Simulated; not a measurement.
Take GaS in the beta-GaS type structure (space group P6_3/mmc, No. 194; a = 3.579 Å, c = 15.565 Å; layered, stacked along the Cartesian z axis) as the base.

Structures relaxed with the program, r2SCAN+rVV10, PAW, cutoff 500 eV, no SOC.

Base:

Simulated powder pattern, Mo Kα, λ = 0.71073 Å (kinematic, ideal powder, no thermal factors, no anomalous dispersion; the 14 strongest lines at most, above 2 %, up to 2θ = 40°):

```csv
2θ (°),I/Imax (%),hkl
5.23,72,(002)
10.48,56,(004)
13.17,81,(100)
13.43,79,(101)
15.35,41,(103)
15.75,14,(006)
16.86,23,(104)
18.62,50,(105)
22.69,100,(107)
22.91,70,(110)
25.25,29,(114)
27.92,17,(116)
32.05,16,(1 0 11)
32.46,32,(207)
```

The change: cell and atoms relaxed at a pressure of 22.5 GPa.

After the change:

Simulated powder pattern, Mo Kα, λ = 0.71073 Å (kinematic, ideal powder, no thermal factors, no anomalous dispersion; the 14 strongest lines at most, above 2 %, up to 2θ = 40°):

```json
[
 {"2θ (°)": "5.90", "I/Imax (%)": "30", "hkl": "(002)"},
 {"2θ (°)": "11.82", "I/Imax (%)": "49", "hkl": "(004)"},
 {"2θ (°)": "14.18", "I/Imax (%)": "87", "hkl": "(100)"},
 {"2θ (°)": "14.49", "I/Imax (%)": "93", "hkl": "(101)"},
 {"2θ (°)": "16.74", "I/Imax (%)": "32", "hkl": "(103)"},
 {"2θ (°)": "18.50", "I/Imax (%)": "22", "hkl": "(104)"},
 {"2θ (°)": "20.54", "I/Imax (%)": "100", "hkl": "(105)"},
 {"2θ (°)": "24.69", "I/Imax (%)": "72", "hkl": "(110)"},
 {"2θ (°)": "25.23", "I/Imax (%)": "63", "hkl": "(107)"},
 {"2θ (°)": "27.45", "I/Imax (%)": "28", "hkl": "(114)"},
 {"2θ (°)": "28.74", "I/Imax (%)": "14", "hkl": "(201)"},
 {"2θ (°)": "32.33", "I/Imax (%)": "25", "hkl": "(205)"},
 {"2θ (°)": "35.59", "I/Imax (%)": "21", "hkl": "(207)"},
 {"2θ (°)": "35.97", "I/Imax (%)": "15", "hkl": "(0 0 12)"}
]
```

The indices refer to the base's conventional cell; one index is shown for lines that coincide.

Load acts through the strain it causes; cell and atoms are relaxed under it. No phonon test of stability was made. No other phases were tried under pressure.
